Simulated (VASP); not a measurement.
## ZrN: stress against strain

ZrN (rock salt, Fm-3m, 11.608 Å³/atom and stress up to 0.01 GPa in the relaxed cell, cube axes along x, y and z) under a strain ε along a cube axis (axis z), the other axes held. LDA in VASP (plane waves, PAW), 600 eV, 16×16×16 Γ-centred mesh, Methfessel-Paxton smearing 0.10 eV; ions are relaxed, or left where forces stay under 0.02 eV/Å, within the symmetry of each cell. Stress is positive for a compressed cell.

Here s stands for strain and y for stress zz.

| strain (%) | stress zz (GPa) |
|---|---|
| -3.00 | ? |
| -1.50 | 9.92 |
| -1.00 | 6.43 |
| -0.50 | 3.13 |
| 0.00 | 0.01 |
| 0.50 | -2.96 |
| 1.00 | -5.78 |
| 1.50 | -8.46 |

Fit y against s with a straight line, and predict the withheld value at s = -3.00.

Means: s 0, y 0.327. About the means, the sum of products is -42.825 and the sum of squares of s is 7.0000; the slope is their ratio. Least squares gives y = 0.327 - 6.1179·s. Residuals (row less fit): 0.416, -0.015, -0.256, -0.317, -0.228, 0.011, 0.390; standard error 0.330 (degrees of freedom: 5). The slope gives the elastic constant C11 = about 610 GPa. At the withheld row, y = 0.327 - 6.1179 × (-3.0) = 18.681 GPa. The calculation gives 21.85 GPa, 3.169 GPa above the prediction (10.5 % of the range of y in the table). The row lies outside the fitted rows, so this is an extrapolation. From the scatter of the fitted rows alone, a prediction at this place has a standard error of 0.514 GPa, so the miss is 6.2 times that.

A polynomial of degree 2 through the 12 other runs of the series gives 21.46 there, so most of the miss is curvature that the fit leaves out. In a metal these values are sensitive to mesh and smearing; energies are taken to zero smearing, stresses follow the free energy. The runs aren't spin-polarised. For ZrN: the electron count is odd and the run is not spin-polarised, which forces a metal. Rows are the converged runs of the series near zero and its far end, less any whose ions stayed unrelaxed beside relaxed ones; series whose fitted rows scatter by over a few per cent of the range, as at a crossing or softening among them, aren't shown in this form. Most that stay on the fit to the last digits aren't either.
